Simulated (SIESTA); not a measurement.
A self-consistent single point of SrAl2 (P1, 6 atoms in the cell) with SIESTA.

Level of theory: LDA PW92, numerical atomic orbitals DZP, PseudoDojo LDA standard norm-conserving potentials (rewritten from UPF to PSML) (SIESTA).

The change in words: lattice scaled by 0.98. Reference geometry:
```
SrAl2
1.0
    0.00000     4.12875     4.12875
    4.12875     0.00000     4.12875
    4.12875     4.12875     0.00000
Sr Al
2 4
Direct
  0.99724   0.01057   0.99634
  0.25219   0.25431   0.23931
  0.63356   0.62478   0.61771
  0.11790   0.61619   0.63654
  0.62857   0.62637   0.13227
  0.62055   0.11778   0.62784
```

Reference input (self-consistent single point, DFT, LDA PW92, numerical atomic orbitals DZP, PseudoDojo LDA standard norm-conserving potentials (rewritten from UPF to PSML)): XC.functional = LDA; XC.authors = PW92; potentials = PseudoDojo LDA standard; PAO.BasisSize = DZP; PAO.EnergyShift = 0.01 Ry; MeshCutoff = 350 Ry; kgrid.MonkhorstPack = 4 4 4; OccupationFunction = FD; ElectronicTemperature = 50 meV; MaxSCFIterations = 150; SCF.Mixer.Method = Pulay; SCF.Mixer.Weight = 0.1. This run's input differs from it in these lines:

```diff
@@ -12,5 +12,5 @@
 %block LatticeVectors
-     0.000000000    7.802197288    7.802197288
-     7.802197288    0.000000000    7.802197288
-     7.802197288    7.802197288    0.000000000
+     0.000000000    7.646153154    7.646153154
+     7.646153154    0.000000000    7.646153154
+     7.646153154    7.646153154    0.000000000
 %endblock LatticeVectors
@@ -18,8 +18,8 @@
 %block AtomicCoordinatesAndAtomicSpecies
-     0.053913183   -0.050121315    0.060919556  1
-     3.851344032    3.834740956    3.951812927  1
-     9.694152109    9.762600786    9.817809134  2
-     9.774007598    5.886242909    5.727491601  2
-     5.919027742    5.936208181    9.791242652  2
-     5.817435331    9.740208479    5.760611928  2
+     0.052834918   -0.049118888    0.059701164  1
+     3.774317058    3.758046044    3.872776572  1
+     9.500268832    9.567348534    9.621452713  2
+     9.578527209    5.768517908    5.612941630  2
+     5.800647044    5.817483873    9.595417562  2
+     5.701086484    9.545404074    5.645399550  2
 %endblock AtomicCoordinatesAndAtomicSpecies
```

Output, abridged:

```
        iscf     Eharris(eV)        E_KS(eV)     FreeEng(eV)     dDmax    Ef(eV) dHmax(eV)
   scf:    1    -2090.525560    -2117.807153    -2117.837812  1.664512 -5.063539  4.238079
   scf:    2    -2118.462113    -2118.144138    -2118.176958  0.061847 -5.009406  3.488940
   scf:    3    -2119.054119    -2118.750305    -2118.780332  0.270421 -4.788046  0.489998
   scf:    4    -2118.767857    -2118.761165    -2118.793870  0.034965 -4.807884  0.293192
   scf:    5    -2118.764836    -2118.763387    -2118.796530  0.012475 -4.800899  0.033024
   [... 2 lines left out ...]
   scf:    8    -2118.763603    -2118.763524    -2118.796784  0.001402 -4.803115  0.008071
   scf:    9    -2118.763634    -2118.763581    -2118.796795  0.001098 -4.803035  0.000940
   scf:   10    -2118.763598    -2118.763589    -2118.796795  0.000303 -4.802846  0.000578
   scf:   11    -2118.763576    -2118.763583    -2118.796795  0.000097 -4.802919  0.000045
SCF Convergence by DM+H criterion
max |DM_out - DM_in|         :     0.0000965385
max |H_out - H_in|      (eV) :     0.0000450277
SCF cycle converged after 11 iterations

Using DM_out to compute the final energy and forces

siesta: E_KS(eV) =            -2118.7636

siesta: E_KS - E_eggbox =     -2118.7636

siesta: Atomic forces (eV/Ang):
     1   -0.285317    0.150969   -0.207697
     2    0.230834    0.255271   -0.111328
     3    0.098444   -0.135036   -0.103257
     4   -0.073733   -0.111385    0.342001
     5   -0.033971   -0.142574   -0.115471
     6    0.063368   -0.016575    0.195533
   Tot   -0.000376    0.000671   -0.000218
   Max    0.342001
   Res    0.171418    sqrt( Sum f_i^2 / 3N )
   Max    0.342001    constrained

   [... lines left out ...]
siesta: FreeEng =     -2118.796795
siesta: Cell volume =        132.483677 Ang**3
siesta:          96.33879829         96.85669340  kBar
   [... lines left out ...]
   4  3.699   1.128   0.108   0.681   0.684   0.707  -0.035  -0.037  -0.058
   [... 5 lines left out ...]

mulliken: Qtot =       32.000

Mulliken Atomic Populations:
Atom #   charge [q] valence [e]  Species
     1     1.425391    8.574609  Sr
     2     1.421002    8.578998  Sr
     3    -0.701078    3.701078  Al
     4    -0.699090    3.699090  Al
     5    -0.723463    3.723463  Al
     6    -0.722762    3.722762  Al
 Total     0.000000
```

The run converged in 11 iterations. Against the reference run the free energy goes up by 65.1 meV/atom, the pressure goes from 5.57 to 9.63 GPa and the largest force goes from 0.350 to 0.384 eV/Å.

The starting cell comes from a database of computed structures (which also holds hypothetical and non-ambient phases and stackings), without a prior relaxation at this level. Its atoms were displaced at random from the sites of space group no. 227. For this run, on top of that: lattice scaled by 0.98. Values carry the incompleteness of an atom-centred basis. With a pressure of about 10 GPa the cell is away from its equilibrium volume at this level.
